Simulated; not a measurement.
Carrier doping in AlN

Consider AlN in the wurtzite structure (space group P6_3mc, No. 186).

AlN has the hexagonal space group P6₃mc (No. 186), the wurtzite structure, Pearson symbol hP4. Cell: a = 3.1138 Å, b = 3.1138 Å, c = 4.9836 Å, α = 90.00°, β = 90.00°, γ = 120.00°. Al on 2b sees 4 N at 1.892–1.904 Å (tetrahedral). N on 2b sees 4 Al at 1.892–1.904 Å (tetrahedral). (Neighbours: up to the widest gap in distance over summed covalent radii, below 1.35, at either atom; cation-cation and far metal-metal contacts left out.)

Carriers are added at fixed cell with a uniform background, and the atoms are relaxed within it; all runs are without spin polarisation, so a possible magnetic state of the hole-doped cells was not tested; the Fermi–Dirac width is that of 300 K.

The values are results of DFT with PBEsol, PAW potentials and a 420 eV plane-wave cutoff, scalar-relativistic without spin-orbit coupling, not measurements.

Notes on the quantities. Fermi level from band edge: Fermi level relative to the doped band's edge (positive inside the band; to 0.05 eV).

```json
[
 {"variant": "undoped", "gap between the host's bands": "4.09 eV", "Fermi level from band edge": "–"},
 {"variant": "electrons 1.5×10^21 cm⁻³", "gap between the host's bands": "4.08 eV", "Fermi level from band edge": "+0.85 eV"},
 {"variant": "electrons 7.0×10^21 cm⁻³", "gap between the host's bands": "4.05 eV", "Fermi level from band edge": "+1.20 eV"},
 {"variant": "electrons 1.0×10^22 cm⁻³", "gap between the host's bands": "4.05 eV", "Fermi level from band edge": "+1.30 eV"},
 {"variant": "electrons 2.0×10^22 cm⁻³", "gap between the host's bands": "4.03 eV", "Fermi level from band edge": "+1.55 eV"},
 {"variant": "holes 1.5×10^21 cm⁻³", "gap between the host's bands": "4.12 eV", "Fermi level from band edge": "+0.20 eV"},
 {"variant": "holes 7.0×10^21 cm⁻³", "gap between the host's bands": "4.25 eV", "Fermi level from band edge": "+0.40 eV"},
 {"variant": "holes 1.0×10^22 cm⁻³", "gap between the host's bands": "4.32 eV", "Fermi level from band edge": "+0.45 eV"},
 {"variant": "holes 2.0×10^22 cm⁻³", "gap between the host's bands": "4.56 eV", "Fermi level from band edge": "+0.60 eV"}
]
```

Carriers are added with a uniform compensating background; total energy and stress of such cells depend on the potential's zero and are not compared; many-body gap narrowing is missing at this level. Stability against distortions was not tested.
